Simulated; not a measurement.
```yaml
crystal:
  lattice:
    - [3.27948, 0.00000, 0.00000]
    - [-1.63974, 2.84012, 0.00000]
    - [0.00000, 0.00000, 35.39032]
  atoms:
    - { symbol: Zn, position: [0.33333, 0.66667, 0.00270] }
    - { symbol: O, position: [0.33333, 0.66667, 0.05870] }
    - { symbol: Zn, position: [0.66667, 0.33333, 0.07781] }
    - { symbol: O, position: [0.66667, 0.33333, 0.13382] }
    - { symbol: Zn, position: [0.33333, 0.66667, 0.15292] }
    - { symbol: O, position: [0.33333, 0.66667, 0.20895] }
    - { symbol: Zn, position: [0.66667, 0.33333, 0.22803] }
    - { symbol: O, position: [0.66667, 0.33333, 0.28406] }
    - { symbol: Zn, position: [0.33333, 0.66667, 0.30319] }
    - { symbol: O, position: [0.33333, 0.66667, 0.35915] }
    - { symbol: Zn, position: [0.66667, 0.33333, 0.37852] }
    - { symbol: O, position: [0.66667, 0.33333, 0.43358] }
    - { symbol: Cd, position: [0.33333, 0.66667, 0.46392] }
    - { symbol: O, position: [0.33333, 0.66667, 0.52476] }
    - { symbol: Cd, position: [0.66667, 0.33333, 0.55547] }
    - { symbol: O, position: [0.66667, 0.33333, 0.61620] }
    - { symbol: Cd, position: [0.33333, 0.66667, 0.64692] }
    - { symbol: O, position: [0.33333, 0.66667, 0.70768] }
    - { symbol: Cd, position: [0.66667, 0.33333, 0.73832] }
    - { symbol: O, position: [0.66667, 0.33333, 0.79921] }
    - { symbol: Cd, position: [0.33333, 0.66667, 0.82967] }
    - { symbol: O, position: [0.33333, 0.66667, 0.89085] }
    - { symbol: Cd, position: [0.66667, 0.33333, 0.92104] }
    - { symbol: O, position: [0.66667, 0.33333, 0.98352] }
```

Levels used, each named beside its values: PBE (plane waves to 420 eV, PAW); HSE06 (plane waves to 420 eV, PAW). Geometries and values that name no level are of the first. No value has spin–orbit coupling; PBE gaps are too small against experiment. Its k-point mesh 12×12×1, Fermi–Dirac width 0.01 eV. HSE06 ran on meshes of its own (6×6×1); its edges and gaps are taken over the mesh and over extra points off it, mostly where PBE has its edges.

Question: This cell holds two materials in layers. Name them, and give its gap.

Answer: A (0001) superlattice of 6 layers of ZnO and 6 of CdO (both in the wurtzite type), in-plane lattice that of ZnO; the cell holds Zn6O12Cd6 (CdO held in this type, which need not be the stable form).
- strain of bulk CdO held on this lattice, in plane and along the normal = -10.64 %, then +11.66 %
- PBE gap of the superlattice over the mesh and listed points off it = none (the bands overlap slightly)
- slope of the mean potential energy in ZnO = +7.6 MV/cm × e
- slope of the mean potential energy in CdO = -5.3 MV/cm × e
- HSE06 gap of the superlattice over the mesh and listed points off it = under 0.05 eV (on the mesh, the bands touch)
